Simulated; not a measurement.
Unnamed-code run on hcp Sr with one atom displaced (P-3m1, 2 atoms in the cell): self-consistent single point.

Method of the run: LDA (PW92), default PAW files made with PBE (plane waves; the unnamed code).

The change in words: lattice scaled by 0.98; kpoints.mp_grid.grid: 9 9 5 → 6 6 3. Reference geometry:
```
CELL_PARAMETERS angstrom
      4.28830     0.00000     0.00000
     -2.14415     3.71377     0.00000
      0.00000     0.00000     7.02343
ATOMIC_POSITIONS crystal
  Sr 0.33333 0.66667 0.25712
  Sr 0.66667 0.33333 0.75000
```

Reference input (self-consistent single point, DFT, LDA (PW92), plane waves, default PAW files made with PBE): basis.ecutwfc = 420 eV; kpoints.mp_grid.grid = 9 9 5; hamiltonian.xc = lda; hamiltonian.pseudopotentials = {kind: paw} (the program's default PAW files); scf.occupations.method = gaussian; scf.occupations.width = 0.1 eV. This run's input differs from it in these lines:

Unnamed-code input:
```diff
@@ -3,5 +3,5 @@
   lattice:
-    - [4.28829600, 0.00000000, 0.00000000]
-    - [-2.14414800, 3.71377300, 0.00000000]
-    - [0.00000000, 0.00000000, 7.02342600]
+    - [4.20253000, 0.00000000, 0.00000000]
+    - [-2.10126500, 3.63949800, 0.00000000]
+    - [0.00000000, 0.00000000, 6.88295700]
   atoms:
@@ -12,3 +12,3 @@
 kpoints:
-  mp_grid: { grid: [9, 9, 5] }
+  mp_grid: { grid: [6, 6, 3] }
 hamiltonian:
```

Log, with long lists cut:

```
SCF iter   1: F=—  HF=-6888.566028 eV  |F-HF|=—  |Δ(HF+E_count)|=         —  Δρ=3.58e-3  dr2=7.78e-3  ethr=1.77e-3  ⟨swp⟩=8.6  Hψ=1744  notcnv=0
all-band conjugate gradients solve this SCF's bands
preconditioner: auto → Kerker (q_TF=auto, 2.069 Å⁻¹)
SCF iter   2: F=—  HF=-6888.565791 eV  |F-HF|=—  |Δ(HF+E_count)|=   2.37e-4  Δρ=1.86e-3  dr2=3.08e-3  ethr=3.89e-5  ⟨swp⟩=2.0  Hψ=478  notcnv=0
SCF iter   3: F=—  HF=-6888.565701 eV  |F-HF|=—  |Δ(HF+E_count)|=   8.96e-5  Δρ=3.31e-4  dr2=1.57e-4  ethr=1.54e-5  ⟨swp⟩=2.1  Hψ=365  notcnv=0
SCF iter   4: F=—  HF=-6888.565688 eV  |F-HF|=—  |Δ(HF+E_count)|=   1.36e-5  Δρ=7.40e-5  dr2=1.18e-5  ethr=7.85e-7  ⟨swp⟩=2.2  Hψ=368  notcnv=0
SCF iter   5: F=—  HF=-6888.565687 eV  |F-HF|=—  |Δ(HF+E_count)|=   1.04e-6  Δρ=3.01e-5  dr2=9.34e-7  ethr=5.91e-8  ⟨swp⟩=1.1  Hψ=247  notcnv=0
SCF iter   6: F=-6888.565686 eV  HF=-6888.565686 eV  |F-HF|=1.62e-8  |Δ(HF+E_count)|=   1.64e-7  Δρ=5.45e-6  dr2=3.30e-8  ethr=5.00e-10  ⟨swp⟩=8.0  Hψ=1444  notcnv=0
SCF 1 converged in 6 iterations: F = -6888.565686 eV  dr2 = 3.30e-8
Free energy (F): -6888.565686 eV
Internal energy: -6888.537427 eV  (E = F + TS)
E sigma→0 (E₀):  -6888.551557 eV
Entropy (-TS):   -0.028259 eV (-14.130 meV/atom)
Fermi energy:    5.185511 eV
--- Forces (eV/Å), atoms counted from 1 ---
  atom   1  Sr    -0.00000000     0.00000000    -0.05254791
  atom   2  Sr    -0.00000000    -0.00000000     0.05254791
--- Stress (GPa, compression-positive) ---
       -0.801439      -0.000000      -0.000000
       -0.000000      -0.801439       0.000000
       -0.000000      -0.000000      -1.016859
  P = ⅓ Tr σ = -0.8732 GPa (-8.732 kbar)
  The stress holds the Pulay correction. Without it, at fixed plane waves, as pw.x and ABINIT print it: P = -0.8752 GPa
```

The run converged in 6 iterations. Against the reference run the free energy falls by 7.0 meV/atom, the pressure goes from -1.42 to -0.87 GPa and the largest force moves little (0.051 to 0.053 eV/Å). These differences mix the compression with the error of the coarser k-mesh, which is as large as the energy change itself, so they don't show what compression alone does.

The starting cell comes from a database of computed structures (which also holds hypothetical and non-ambient phases and stackings), without a prior relaxation at this level. Its lattice was rescaled by up to half a per cent. One atom was moved a little off its site on purpose. For this run, on top of that: lattice scaled by 0.98. The unnamed code's pressure includes its estimate of the finite-basis (Pulay) stress.
